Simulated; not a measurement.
## Effective masses and thermopower of ZnO under load (space group I-4m2)

Given:

```
CELL_PARAMETERS angstrom
      0.00000     2.32416     2.19478
      2.32416     0.00000     2.19478
      2.32416     2.32416     0.00000
ATOMIC_POSITIONS crystal
  Zn 0.00000 0.00000 0.00000
  O  0.75000 0.75000 0.75000
```

These are PBEsol with spin-orbit coupling, rigid bands (plane waves, PAW) values and carry that method's errors. Condition of this run: biaxial stress xx = yy = -2 GPa (compression positive) (the target of the relaxation). Cell: cell and atoms relaxed with PBEsol, then loaded as said.

| Property | Value |
|---|---|
| band gap | 0.50 eV |
| electron conductivity mass (300 K, dilute) | 0.144 (x), 0.144 (y), 0.120 (z) mₑ |
| hole conductivity mass (300 K, dilute) | 1.44 (x), 1.44 (y), 0.65 (z) mₑ |
| effective density of states N_c (300 K) | 1.1e18 cm⁻³ |
| effective density of states N_v (300 K) | 3.0e19 cm⁻³ |
| density-of-states mass, electrons | 0.126 mₑ |
| density-of-states mass, holes | 1.13 mₑ |
| Seebeck coefficient, n-type 1e19 cm⁻³, 300 K | -84 μV/K |
| best n-type power factor at 300 K for τ = 10 fs (best axis; densities from 1e16 to 1e21 cm⁻³ tried, whether or not they can be reached) | 1.44 μW/(cm·K²) at 3e18 cm⁻³ |
| Seebeck coefficient, p-type 1e19 cm⁻³, 300 K | 348 μV/K |

Rigid bands; masses and Seebeck coefficients take one relaxation time τ for all states and one kind of carrier; polarons and phonon drag are left out.
